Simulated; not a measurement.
```
CELL_PARAMETERS angstrom
      4.06417     0.00000     0.00000
      0.00000     5.74176     0.00000
      0.00000     0.00000    24.48706
ATOMIC_POSITIONS crystal
  Ge 0.00000 0.00592 0.00304
  Ge 0.50000 0.25524 0.99897
  Ge 0.50000 0.49191 0.08410
  Ge 0.00000 0.74239 0.08406
  Ge 0.00000 0.99440 0.16710
  Ge 0.50000 0.24477 0.16757
  Ge 0.50000 0.49427 0.25077
  Ge 0.00000 0.74473 0.25045
  Ge 0.00000 0.99432 0.33377
  Ge 0.50000 0.24483 0.33404
  Ge 0.50000 0.49432 0.41734
  Ge 0.00000 0.74483 0.41707
  Ge 0.00000 0.99427 0.50034
  Ge 0.50000 0.24473 0.50065
  Ge 0.50000 0.49440 0.58401
  Ge 0.00000 0.74477 0.58354
  Ge 0.00000 0.99191 0.66701
  Ge 0.50000 0.24239 0.66705
  Ge 0.50000 0.50592 0.74807
  Ge 0.00000 0.75524 0.75213
  Al 0.00000 0.01811 0.83385
  As 0.50000 0.26911 0.83386
  Al 0.50000 0.51811 0.91726
  As 0.00000 0.76911 0.91725
```

Level of theory: PBE (plane waves to 420 eV, PAW). No spin–orbit coupling; PBE gaps are too small against experiment. Its k-point mesh 8×6×2, Fermi–Dirac width 0.01 eV.

Q: This cell holds two materials in layers. Name them, and give its gap.

A: A (110) superlattice of 10 layers of Ge and 2 of AlAs (both in the zinc blende type), in-plane lattice that of GaAs; the cell holds Ge20Al2As2; the substrate's cell, relaxed on its own mesh, departs from cubic by 0.1 %.
| Property | Result |
|---|---|
| strain of bulk Ge held on this lattice, in plane and along the normal | -0.24 and -0.34 %, then +0.22 % |
| strain of bulk AlAs held on this lattice, in plane and along the normal | +0.33 and +0.23 %, then -0.15 % |
| PBE gap of the superlattice over the mesh and listed points off it | under 0.05 eV |
